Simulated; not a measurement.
Take ZnSe in the zinc blende structure (space group F-43m, No. 216; a = 5.7330 Å) as the base. Axes: x, y, z lie along the cube axes.

One thing is altered: the cell is stretched by 1.39 % along y with no lateral relaxation, atoms relaxed at fixed cell.

Levels (PAW): PBE (420 eV, spin-orbit coupling left out); PBE+SOC (420 eV, with spin-orbit coupling).

The geometry is relaxed with PBE.

- PBE band gap = 1.08 eV
- PBE pressure = -0.77 GPa
- PBE electron mass = 0.087 mₑ (at Γ)

With PBE+SOC at the same geometry, the band gap decreases by 0.12 eV (1.08 eV → 0.96 eV); the pressure hardly moves (-0.77 GPa against -0.76 GPa); the electron mass becomes 0.085 mₑ (at Γ) (PBE: 0.087 mₑ (at Γ)); the hole mass is 0.62 mₑ along y, 0.14 mₑ across (at Γ).

Single points use the geometry relaxed with PBE. The spin-orbit shifts are approximate. The cells carry an imposed strain or load. Masses are band curvatures over ±0.01 Å⁻¹ around the edge. Whether these cells are dynamically stable was not tested.
